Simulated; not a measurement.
# Al2CdS4: response to strain

Base system: Al₂CdS₄ (space group I-4, No. 82; a = 5.5213 Å, c = 10.1538 Å). Axes: x, y, z lie along a, b, c of the conventional cell.

Strains are applied to the cell and any free atomic positions relax.

Calculations: PBEsol (PAW; 420 eV plane waves; no spin-orbit coupling).

| change | band gap | volume per atom | electron mass | width of the top valence band |
|---|---|---|---|---|
| base | 2.82 eV | 22.11 Å³ | 0.36 mₑ along c, 0.23 mₑ across (at Γ) | 0.46 eV |
| uniaxial strain ε_zz = −3.00 % | 2.87 eV | 21.45 Å³ | 0.52 mₑ along z, 0.23 mₑ across (at Γ) | 0.54 eV |
| uniaxial strain ε_zz = −2.25 % | 2.86 eV | 21.61 Å³ | 0.46 mₑ along z, 0.23 mₑ across (at Γ) | 0.52 eV |
| uniaxial strain ε_zz = −1.50 % | 2.85 eV | 21.78 Å³ | 0.42 mₑ along z, 0.23 mₑ across (at Γ) | 0.50 eV |
| uniaxial strain ε_zz = −0.75 % | [?] | 21.94 Å³ | [?] | 0.48 eV |

Question: What belongs in the blanks?

Answer: 
- uniaxial strain ε_zz = −0.75 %, band gap: 2.84 eV
- uniaxial strain ε_zz = −0.75 %, electron mass: 0.39 mₑ along z, 0.23 mₑ across (at Γ)

Masses are band curvatures over ±0.01 Å⁻¹ around the edge. Whether these cells are dynamically stable was not tested.
